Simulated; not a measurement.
**Contacts of Mo**

Plane-wave PAW runs of the program at PBE, 420 eV, without spin–orbit coupling and spin-polarised for magnetic metals alone: periodic stacks cut from bulk faces, the metal strained to the host, one local minimum each, barriers from the potential line-up. PBE gaps are too small, so electron and hole barriers sum to less than measured.

```
metal face       host face  atoms; faces of host | metal; metal's strain (%)  hole barrier (eV)  electron barrier (eV)
------------  ------------  ------------------------------------------------  -----------------  ---------------------
(1) Mo (001)  SiC-3C (001)                           17; Si/Si | Mo/Mo; -2.0               1.15                   0.23
(2) Mo (110)   C-dia (110)                             92; C/C | Mo/Mo; -2.1                  …                      …
(3) Mo (110)   C-dia (111)                            109; C/C | Mo/Mo; -3.1               0.64                   3.49
(4) Mo (111)   C-dia (111)                             52; C/C | Mo/Mo; -2.1                  …                      …
```

Q: Complete the blanks.

A: 
- (2) Mo (110), hole barrier (eV): 0.48
- (2) Mo (110), electron barrier (eV): 3.65
- (4) Mo (111), hole barrier (eV): 0.80
- (4) Mo (111), electron barrier (eV): 3.33
